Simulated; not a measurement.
A set of related cells and their Bader charge of O. All three are hypothetical slabs layered like the carbide Ti2AlC, with no pure titanium beneath them; only the in-plane lattice is that of hcp Ti.

Cell A: a stack of composition Ti24Al16C12O on the in-plane lattice of Ti (hcp, P6₃/mmc) (0001), 53 atoms, hexagonal cell of 5.88 Å (29.9 Å²), symmetry P3m1 within 0.02 Å, 21.7 Å thick under 16 Å of vacuum, in-plane vectors held at the crystal's, which may strain the added film; planes from bottom to top: Al4 | Ti4 | C4 | Ti4 | Al4 | Ti4 | C4 | Ti4 | Al4 | Ti4 | C4 | Ti4 | Al4 | O, its two faces unlike (dipole correction applied); spin state with PBE: run without spin, k-point mesh 7×7×1.
```yaml
crystal:
  lattice:
    - [5.87971, 0.00000, 0.00000]
    - [-2.93985, 5.09198, 0.00000]
    - [0.00000, 0.00000, 37.22163]
  atoms:
    - { symbol: Ti, position: [0.33373, 0.16627, 0.45667] }
    - { symbol: Ti, position: [0.33373, 0.16627, 0.33177] }
    - { symbol: Ti, position: [0.16706, 0.33294, 0.26785] }
    - { symbol: Al, position: [0.16706, 0.33294, 0.39426] }
    - { symbol: Al, position: [0.33373, 0.16627, 0.20611] }
    - { symbol: C, position: [0.00039, 0.99961, 0.29999] }
    - { symbol: Ti, position: [0.16706, 0.33294, 0.52044] }
    - { symbol: Ti, position: [0.33373, 0.16627, 0.70902] }
    - { symbol: Ti, position: [0.16701, 0.33299, 0.64536] }
    - { symbol: Al, position: [0.16099, 0.33901, 0.77187] }
    - { symbol: Al, position: [0.33373, 0.16627, 0.58282] }
    - { symbol: C, position: [0.00038, 0.99960, 0.48856] }
    - { symbol: C, position: [0.00035, 0.99959, 0.67707] }
    - { symbol: Ti, position: [0.33374, 0.66628, 0.45668] }
    - { symbol: Ti, position: [0.33374, 0.66628, 0.33177] }
    - { symbol: Ti, position: [0.16706, 0.83294, 0.26785] }
    - { symbol: Al, position: [0.16706, 0.83295, 0.39426] }
    - { symbol: Al, position: [0.33372, 0.66627, 0.20611] }
    - { symbol: C, position: [0.00039, 0.49961, 0.30000] }
    - { symbol: Ti, position: [0.16706, 0.83294, 0.52044] }
    - { symbol: Ti, position: [0.33275, 0.66578, 0.70956] }
    - { symbol: Ti, position: [0.16701, 0.83284, 0.64536] }
    - { symbol: Al, position: [0.16098, 0.82080, 0.77188] }
    - { symbol: Al, position: [0.33387, 0.66634, 0.58289] }
    - { symbol: C, position: [0.00039, 0.49961, 0.48857] }
    - { symbol: C, position: [0.00039, 0.49961, 0.67706] }
    - { symbol: Ti, position: [0.83372, 0.16626, 0.45668] }
    - { symbol: Ti, position: [0.83372, 0.16626, 0.33177] }
    - { symbol: Ti, position: [0.66706, 0.33294, 0.26785] }
    - { symbol: Al, position: [0.66705, 0.33294, 0.39426] }
    - { symbol: Al, position: [0.83373, 0.16628, 0.20611] }
    - { symbol: C, position: [0.50039, 0.99961, 0.29999] }
    - { symbol: Ti, position: [0.66706, 0.33294, 0.52044] }
    - { symbol: Ti, position: [0.83422, 0.16725, 0.70956] }
    - { symbol: Ti, position: [0.66716, 0.33299, 0.64536] }
    - { symbol: Al, position: [0.67920, 0.33902, 0.77188] }
    - { symbol: Al, position: [0.83366, 0.16613, 0.58289] }
    - { symbol: C, position: [0.50040, 0.99960, 0.48856] }
    - { symbol: C, position: [0.50041, 0.99959, 0.67707] }
    - { symbol: Ti, position: [0.83372, 0.66628, 0.45668] }
    - { symbol: Ti, position: [0.83372, 0.66628, 0.33177] }
    - { symbol: Ti, position: [0.66706, 0.83294, 0.26785] }
    - { symbol: Al, position: [0.66706, 0.83294, 0.39427] }
    - { symbol: Al, position: [0.83373, 0.66627, 0.20611] }
    - { symbol: C, position: [0.50039, 0.49961, 0.29999] }
    - { symbol: Ti, position: [0.66706, 0.83294, 0.52046] }
    - { symbol: Ti, position: [0.83421, 0.66579, 0.70956] }
    - { symbol: Ti, position: [0.66706, 0.83294, 0.64548] }
    - { symbol: Al, position: [0.66707, 0.83293, 0.76872] }
    - { symbol: Al, position: [0.83366, 0.66634, 0.58289] }
    - { symbol: C, position: [0.50040, 0.49962, 0.48856] }
    - { symbol: C, position: [0.50041, 0.49965, 0.67707] }
    - { symbol: O, position: [0.33372, 0.16628, 0.78966] }
```

Cell B: a stack of composition Ti32Al12C16O on the in-plane lattice of Ti (hcp, P6₃/mmc) (0001), 61 atoms, hexagonal cell of 5.88 Å (29.9 Å²), symmetry P3m1 within 0.02 Å, 24.6 Å thick under 15 Å of vacuum, in-plane vectors held at the crystal's, which may strain the added film; planes from bottom to top: Ti4 | C4 | Ti4 | Al4 | Ti4 | C4 | Ti4 | Al4 | Ti4 | C4 | Ti4 | Al4 | Ti4 | C4 | Ti4 | O; spin state with PBE: run without spin, k-point mesh 7×7×1.
```yaml
crystal:
  lattice:
    - [5.87971, 0.00000, 0.00000]
    - [-2.93985, 5.09198, 0.00000]
    - [0.00000, 0.00000, 39.80202]
  atoms:
    - { symbol: Ti, position: [0.33366, 0.16700, 0.36740] }
    - { symbol: Ti, position: [0.33368, 0.16701, 0.25068] }
    - { symbol: Ti, position: [0.16701, 0.33368, 0.19100] }
    - { symbol: Al, position: [0.16701, 0.33367, 0.30902] }
    - { symbol: C, position: [0.00034, 0.00034, 0.22060] }
    - { symbol: Ti, position: [0.16702, 0.33369, 0.42701] }
    - { symbol: Ti, position: [0.33742, 0.16888, 0.72003] }
    - { symbol: Ti, position: [0.33345, 0.16690, 0.60338] }
    - { symbol: Ti, position: [0.16706, 0.33376, 0.54382] }
    - { symbol: Al, position: [0.16783, 0.33532, 0.66198] }
    - { symbol: Al, position: [0.33374, 0.16704, 0.48542] }
    - { symbol: C, position: [0.00034, 0.00034, 0.39722] }
    - { symbol: C, position: [0.00035, 0.00035, 0.57357] }
    - { symbol: Ti, position: [0.15987, 0.31940, 0.78146] }
    - { symbol: C, position: [0.00034, 0.00034, 0.74693] }
    - { symbol: Ti, position: [0.33367, 0.66701, 0.36740] }
    - { symbol: Ti, position: [0.33367, 0.66701, 0.25067] }
    - { symbol: Ti, position: [0.16701, 0.83368, 0.19100] }
    - { symbol: Al, position: [0.16701, 0.83368, 0.30902] }
    - { symbol: C, position: [0.00034, 0.50034, 0.22060] }
    - { symbol: Ti, position: [0.16702, 0.83366, 0.42701] }
    - { symbol: Ti, position: [0.33367, 0.66700, 0.72168] }
    - { symbol: Ti, position: [0.33368, 0.66702, 0.60343] }
    - { symbol: Ti, position: [0.16706, 0.83364, 0.54382] }
    - { symbol: Al, position: [0.16783, 0.83285, 0.66198] }
    - { symbol: Al, position: [0.33368, 0.66701, 0.48542] }
    - { symbol: C, position: [0.00034, 0.50034, 0.39721] }
    - { symbol: C, position: [0.00028, 0.50032, 0.57362] }
    - { symbol: Ti, position: [0.15987, 0.84080, 0.78147] }
    - { symbol: C, position: [0.99920, 0.49977, 0.75090] }
    - { symbol: Ti, position: [0.83368, 0.16700, 0.36740] }
    - { symbol: Ti, position: [0.83367, 0.16701, 0.25068] }
    - { symbol: Ti, position: [0.66701, 0.33368, 0.19100] }
    - { symbol: Al, position: [0.66701, 0.33368, 0.30902] }
    - { symbol: C, position: [0.50034, 0.00034, 0.22060] }
    - { symbol: Ti, position: [0.66701, 0.33367, 0.42701] }
    - { symbol: Ti, position: [0.83179, 0.16888, 0.72003] }
    - { symbol: Ti, position: [0.83380, 0.16690, 0.60338] }
    - { symbol: Ti, position: [0.66702, 0.33368, 0.54380] }
    - { symbol: Al, position: [0.66701, 0.33367, 0.66140] }
    - { symbol: Al, position: [0.83364, 0.16704, 0.48542] }
    - { symbol: C, position: [0.50034, 0.00034, 0.39721] }
    - { symbol: C, position: [0.50038, 0.00042, 0.57362] }
    - { symbol: Ti, position: [0.66700, 0.33366, 0.77873] }
    - { symbol: C, position: [0.50090, 0.00146, 0.75090] }
    - { symbol: Ti, position: [0.83368, 0.66702, 0.36740] }
    - { symbol: Ti, position: [0.83367, 0.66701, 0.25068] }
    - { symbol: Ti, position: [0.66701, 0.83368, 0.19100] }
    - { symbol: Al, position: [0.66701, 0.83368, 0.30902] }
    - { symbol: C, position: [0.50034, 0.50034, 0.22060] }
    - { symbol: Ti, position: [0.66699, 0.83366, 0.42701] }
    - { symbol: Ti, position: [0.83179, 0.66325, 0.72003] }
    - { symbol: Ti, position: [0.83380, 0.66725, 0.60338] }
    - { symbol: Ti, position: [0.66694, 0.83364, 0.54382] }
    - { symbol: Al, position: [0.66537, 0.83285, 0.66198] }
    - { symbol: Al, position: [0.83364, 0.66694, 0.48542] }
    - { symbol: C, position: [0.50034, 0.50034, 0.39721] }
    - { symbol: C, position: [0.50038, 0.50032, 0.57362] }
    - { symbol: Ti, position: [0.68127, 0.84080, 0.78147] }
    - { symbol: C, position: [0.50090, 0.49977, 0.75090] }
    - { symbol: O, position: [0.00033, 0.00031, 0.81013] }
```

Cell C: a stack of composition Ti24Al12C16O on the in-plane lattice of Ti (hcp, P6₃/mmc) (0001), 53 atoms, hexagonal cell of 5.88 Å (29.9 Å²), symmetry P3m1 within 0.02 Å, 22.5 Å thick under 15 Å of vacuum, in-plane vectors held at the crystal's, which may strain the added film; planes from bottom to top: C4 | Ti4 | Al4 | Ti4 | C4 | Ti4 | Al4 | Ti4 | C4 | Ti4 | Al4 | Ti4 | C3 | C | O, its two faces unlike (dipole correction applied); spin state with PBE: run without spin, k-point mesh 7×7×1.
```xyz
53
Lattice="5.8797 0.0000 0.0000 -2.9399 5.0920 0.0000 0.0000 0.0000 37.6683" Properties=species:S:1:pos:R:3 pbc="T T T"
Ti     0.0000     1.6973     8.6970
Ti     1.4693     0.8490    20.4896
Ti     1.4701     0.8486    15.8399
Ti     0.0000     1.6973    13.4658
Al     0.0000     1.6973    18.1644
Al     1.4698     0.8487    11.1484
C      0.0000     0.0000     7.8806
C      0.0000     0.0000    14.6568
Ti     0.0000     1.6973    22.8622
Ti     0.0000     1.6973    27.6946
Al     1.4736     0.8466    25.1897
C      0.0000    -0.0003    21.6764
C      0.0000    -0.1032    28.4439
Ti    -1.4699     4.2433     8.6971
Ti     0.0000     3.3939    20.4896
Ti     0.0000     3.3948    15.8399
Ti    -1.4700     4.2432    13.4658
Al    -1.4701     4.2432    18.1658
Al     0.0000     3.3946    11.1484
C     -1.4700     2.5460     7.8806
C     -1.4699     2.5460    14.6568
Ti    -1.4681     4.2444    22.8641
Ti    -1.4617     4.2480    27.5187
Al     0.0000     3.3989    25.1897
C     -1.4702     2.5461    21.6764
C     -1.5593     2.5976    28.4439
Ti     2.9399     1.6973     8.6971
Ti     4.4104     0.8490    20.4896
Ti     4.4096     0.8486    15.8399
Ti     2.9399     1.6975    13.4658
Al     2.9399     1.6975    18.1658
Al     4.4099     0.8487    11.1484
C      2.9399     0.0000     7.8805
C      2.9399     0.0000    14.6562
Ti     2.9399     1.6952    22.8641
Ti     2.9399     1.6879    27.5187
Al     4.4061     0.8466    25.1897
C      2.9399     0.0000    21.6699
C      2.9399     0.0000    29.2404
Ti     1.4699     4.2433     8.6971
Ti     2.9399     3.3947    20.4898
Ti     2.9399     3.3947    15.8407
Ti     1.4700     4.2432    13.4658
Al     1.4701     4.2432    18.1658
Al     2.9399     3.3947    11.1483
C      1.4700     2.5460     7.8806
C      1.4699     2.5460    14.6568
Ti     1.4681     4.2444    22.8641
Ti     1.4617     4.2480    27.5187
Al     2.9399     3.3947    25.1871
C      1.4702     2.5461    21.6764
C      1.5593     2.5976    28.4439
O      2.9399     0.0000    30.3860
```

All numbers come from an electronic-structure code, plane waves with PAW, the program's default PAW set, cutoff 420 eV. The structures are at rest with PBE, within the held lattices. Neutral cells; Fermi-Dirac smearing of at most 0.10 eV in the solids, energies taken to zero width. Larger cells are relaxed from a start prepared with the learned potential CHGNet, on a coarser mesh till forces fall under 0.03 eV/Å, which some starts already meet. The structures are the rest points that the relaxations reached, not proven lowest. No correction for cell size. A dispersion term ran beside these levels; it doesn't touch the electrons. Electrons of density maxima off the nuclei are shared among the atoms. Mean over the atoms, with the range where they differ; positive means electrons lost.

Question: Give the Bader charge of O (e) at the level PBE, cell by cell.

Answer: 
```csv
cell,PBE
A,-1.79
B,-1.23
C,-1.01
```

With PBE the value is lowest for A and highest for C.
